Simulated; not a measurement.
By PBEsol, the system below comes out a metal.

```yaml
crystal:
  lattice:
    - [2.85971, 0.00000, 0.00000]
    - [0.00000, 2.85971, 0.00000]
    - [0.00000, 0.00000, 2.85971]
  atoms:
    - { symbol: Al, position: [0.50000, 0.50000, 0.50000] }
    - { symbol: Ni, position: [0.00000, 0.00000, 0.00000] }
```

Space group of this cell: Pm-3m, CsCl type. The cell is taken as given.

Calculation: PBEsol (plane waves, PAW).

Varied: the period of the mesh across the current. Costs are rough processor-time ratios of whole runs on one shared host; the tightest setting serves as the reference and is not exact either. The current runs along the normal of (001).

| setting | rough cost against the tightest | ballistic conductance per area (both spins) (× 10¹⁵ S/m²) |
|---|---|---|
| 10×10 | about 1/10 | 1.01 |
| 14×14 | about 1/8 | 1.00 |
| 24×24 | about 1/5 | 1.00 |
| 40×40 | about 1/2 | 1.00 |
| 70×70 | 1 | ? |

Question: Estimate from the trend what the tightest setting gives. Which is the loosest setting from which on the ballistic conductance per area (both spins) stays within 0.050 × 10¹⁵ S/m² of that, and at what cost?

Answer: The tightest setting gives 0.99 × 10¹⁵ S/m². 10×10 suffices; its cost against the tightest setting's is about 1/10. Every setting of the series meets this tolerance; the loosest misses by 0.020 × 10¹⁵ S/m².
